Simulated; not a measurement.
# (Al,In)As: Al₃In₅As₈

A 32-atom cell of (Al,In)As started in the zinc blende structure, site fractions Al 0.375, In 0.625, short-range order -0.07 among the nearest mixed sites (0 is random, a negative value favours unlike neighbours), space group R3 at the end, an ordered arrangement that its symmetry holds.

The mixing enthalpy is taken against the end members in the zinc blende type, relaxed in the same cell and mesh.

All values below come from PBE (plane waves to 420 eV, PAW). Scalar-relativistic, without spin–orbit coupling; PBE gaps are too small against experiment. Its k-point mesh 3×3×3, Fermi–Dirac width 0.01 eV.

```
Quantity                                                                                           Value
----------------------------------------------------------  --------------------------------------------
volume per atom                                                                                 27.05 Å³
As–In bonds (within 1.22 times the sum of covalent radii)   2.662 Å on average, from 2.641 to 2.691 (40)
Al–As bonds (within 1.22 times the sum of covalent radii)   2.503 Å on average, from 2.475 to 2.529 (24)
mixing enthalpy per site of the mixed sublattice                                                  24 meV
departure of the mean lattice parameter from Vegard's line                                        -0.2 %
PBE gap over the mesh and listed points off it                                                   0.25 eV
```

```
CELL_PARAMETERS angstrom
     -6.00353     6.00588     6.00353
      6.00588    -6.00353     6.00353
      6.00117     6.00117    -6.00117
ATOMIC_POSITIONS crystal
  Al 0.00410 0.24600 0.75122
  In 0.00457 0.49594 0.50029
  In 0.00431 0.75893 0.25425
  Al 0.24705 0.00575 0.75108
  Al 0.00400 0.00810 0.00522
  Al 0.24190 0.24590 0.49712
  Al 0.24425 0.49130 0.24534
  In 0.49911 0.74995 0.74956
  In 0.25084 0.75089 0.00046
  In 0.50005 0.99916 0.49962
  In 0.49137 0.24543 0.24572
  In 0.75000 0.50000 0.74919
  In 0.49107 0.49538 0.99532
  In 0.75406 0.75863 0.50435
  Al 0.75870 0.00295 0.25404
  In 0.75462 0.24569 0.99994
  As 0.23367 0.48691 0.99873
  As 0.24947 0.76554 0.74964
  As 0.25323 0.01633 0.51505
  As 0.49124 0.23800 0.98801
  As 0.23616 0.24866 0.25292
  As 0.48282 0.48445 0.73373
  As 0.48446 0.73393 0.48409
  As 0.76309 0.99677 0.01182
  As 0.51607 0.00053 0.25016
  As 0.76555 0.24837 0.74928
  As 0.75000 0.50000 0.49515
  As 0.00163 0.76718 0.00091
  As 0.74676 0.75876 0.24677
  As 0.01250 0.01384 0.76677
  As 0.00134 0.23750 0.50426
  As 0.01200 0.50324 0.25001
```
